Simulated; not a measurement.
TaN, response to strain

The parent structure is TaN in the rock salt structure (space group Fm-3m, No. 225; a = 4.417 Å). Axes: x, y, z lie along the cube axes.

Strains are applied to the cell and any free atomic positions relax; under stress the whole cell relaxes.

Level of theory: DFT with PBE, PAW potentials and a 420 eV plane-wave cutoff, no SOC.

Notes on the quantities. energy relative to the base: free energy F.

```tsv
variant	volume per atom	energy relative to the base
base	10.77 Å³	0 meV/atom
isotropic strain −1.91 %	10.17 Å³	+39 meV/atom
uniaxial strain ε_zz = +1.85 %	10.97 Å³	+7.5 meV/atom
uniaxial stress, 3 GPa tension along z	10.81 Å³	+0.5 meV/atom
```

Without a gap, meshes like the base's 18×18×18 leave anisotropic stresses uncertain by several tenths of a GPa, and small strain energies with them. Beyond what the load breaks, stability against distortions was not tested. The final runs are not spin-polarised. This is not the structure that TaN has at room temperature and ambient pressure.
